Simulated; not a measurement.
# Energy of hypothetical h-BN-type CdO (flat layers, space group No. 194) less that of rock-salt CdO, by level of theory

No measured value is used here.

| level (code) | value (meV/atom) |
|---|---|
| PBE | 0 |
| PBEsol | 32 |
| PBE-D3(BJ) | 44 |

Each level is taken at its own relaxed cell. The program's density-functional and Hartree–Fock values are scalar-relativistic unless marked +SOC, with PAW data made under PBE.

The program is an electronic-structure code.
